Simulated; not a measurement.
Band-edge transport in semiconductors and insulators: PbI2 (P-3m1) under several functionals (unnamed code without spin-orbit coupling). The PBE cell:

PbI2 has the trigonal space group P-3m1 (No. 164), the CdI2 type structure, Pearson symbol hP3. Cell: a = 4.5585 Å, b = 4.5585 Å, c = 6.9728 Å, α = 90.00°, β = 90.00°, γ = 120.00°. Pb on 1a sees 6 I at 3.240 Å (octahedral). I on 2d has 3 Pb at 3.240 Å (trigonal pyramidal). (Neighbours: up to the widest gap in distance over summed covalent radii, below 1.35, at either atom; cation-cation and far metal-metal contacts left out.)

```csv
Functional,cell relaxed with,volume (Å³/atom),band gap,electron conductivity mass,hole conductivity mass,"Seebeck coefficient, n-type 1e19 cm⁻³"
PBE,PBE+d3bj,41.83,2.18 eV,0.36 mₑ,0.89 mₑ,-190 μV/K
PBEsol,PBEsol+d3bj,38.34,1.92 eV,0.31 mₑ,0.51 mₑ,-172 μV/K
HSE06,PBEsol+d3bj,38.34,?,?,?,?
```

### Question
Given the cheaper levels, estimate the HSE06 row.

### Answer

- HSE06, band gap: 2.69 eV
- HSE06, electron conductivity mass: 0.33 mₑ
- HSE06, hole conductivity mass: 0.48 mₑ
- HSE06, Seebeck coefficient, n-type 1e19 cm⁻³: -182 μV/K

For the band gap, PBE gives 2.18 eV and HSE06 2.69 eV: PBE lies 19 % below.

The PBE and HSE06 rows stand on cells whose volumes differ by 9.1 %, so the difference holds the effect of the cell as well as that of the functional.

Masses are for dilute carriers at 300 K, harmonic means over directions unless an axis is named. Seebeck coefficients are for the stated density at 300 K, with one relaxation time for all states and whether or not that doping can be reached. Spin-orbit coupling is left out; without it the gap and masses of crystals with these elements can be far off.

PBEsol with a dispersion correction tends to overbind, so the cell can be several per cent short, in bad cases over ten, which usually narrows a gap: PbI2 (P-3m1).
